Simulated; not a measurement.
A 63-atom cell of Ti vacancy + O on the N site in rock-salt TiN, charge 0, off equilibrium (a step of a relaxation). Level of theory: PBE, PAW (plane waves to 420 eV). 4×4×4 shifted k-points, no spin polarisation. The relaxation began from host sites. No random moves were made, so the site's symmetry is held.

```
63
Lattice="8.494 0.000 0.000 0.000 8.494 0.000 0.000 0.000 8.494" Properties=species:S:1:pos:R:3 pbc="T T T"
Ti     0.000     2.139     2.099
Ti     2.139     0.000     2.099
Ti     2.101     2.101     0.000
O      0.000     0.000     2.162
N      0.000     2.163     0.003
N      2.163     0.000     0.003
N      2.121     2.121     2.120
Ti     0.000     0.000     4.279
Ti     0.000     2.100     6.392
Ti     2.100     0.000     6.392
Ti     2.120     2.120     4.245
N      0.000     0.000     6.341
N      0.000     2.118     4.245
N      2.118     0.000     4.245
N      2.122     2.122     6.371
Ti     0.000     4.247    -0.001
Ti     0.000     6.355     2.099
Ti     2.122     4.247     2.122
Ti     2.101     6.393     0.000
N      0.000     4.247     2.118
N      0.000     6.331     0.003
N      2.119     4.247    -0.001
N      2.121     6.372     2.120
Ti     0.000     4.247     4.245
Ti     0.000     6.393     6.392
Ti     2.123     4.247     6.372
Ti     2.120     6.374     4.245
N      0.000     4.247     6.374
N      0.000     6.376     4.245
N      2.123     4.247     4.247
N      2.122     6.372     6.371
Ti     4.247     0.000    -0.001
Ti     4.247     2.122     2.122
Ti     6.355     0.000     2.099
Ti     6.393     2.101     0.000
N      4.247     0.000     2.118
N      4.247     2.119    -0.001
N      6.331     0.000     0.003
N      6.372     2.121     2.120
Ti     4.247     0.000     4.245
Ti     4.247     2.123     6.372
Ti     6.393     0.000     6.392
Ti     6.374     2.120     4.245
N      4.247     0.000     6.374
N      4.247     2.123     4.247
N      6.376     0.000     4.245
N      6.372     2.122     6.371
Ti     4.247     4.247     0.000
Ti     4.247     6.372     2.122
Ti     6.372     4.247     2.122
Ti     6.393     6.393     0.000
N      4.247     4.247     2.122
N      4.247     6.375    -0.001
N      6.375     4.247    -0.001
N      6.372     6.372     2.120
Ti     4.247     4.247     4.246
Ti     4.247     6.371     6.372
Ti     6.371     4.247     6.372
Ti     6.374     6.374     4.245
N      4.247     4.247     6.371
N      4.247     6.371     4.247
N      6.371     4.247     4.247
N      6.372     6.372     6.371
```

### Question
Which atoms (counted from 1) feel the largest forces, and how much energy is released by the end of this relaxation?

### Answer

| atom | Fx | Fy | Fz | size (eV/Å) |
|---|---|---|---|---|
| Ti1 | 0.00 | 0.42 | -0.47 | 0.63 |
| Ti2 | 0.42 | 0.00 | -0.47 | 0.63 |
| Ti17 | 0.00 | -0.42 | -0.47 | 0.63 |
| Ti34 | -0.42 | 0.00 | -0.47 | 0.63 |
Relaxation lowers the energy by 0.21 eV.
